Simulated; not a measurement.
**One structure in several materials: (110) film, 6 layers, bare**

Level of theory: PBE (plane waves to 420 eV, PAW).

Model cells with vacuum, each cut from its own PBE crystal and relaxed in the symmetry of the start, except Na, which was cut at a = 4.2 Å and kept at the ideal layer spacing; in-plane lattice held, smallest surface cell. Spin was allowed only where a name says so.

No spin-orbit coupling.

```json
[
 {"material": "Na (bcc)", "work function (eV)": "2.82"},
 {"material": "Li (bcc)", "work function (eV)": "…"},
 {"material": "Ta (bcc)", "work function (eV)": "…"},
 {"material": "Ba (bcc)", "work function (eV)": "2.39"},
 {"material": "V (bcc)", "work function (eV)": "4.74"}
]
```

Question: Some entries are withheld; supply them.

Answer: 
- Li (bcc), work function (eV): 3.22
- Ta (bcc), work function (eV): 4.72
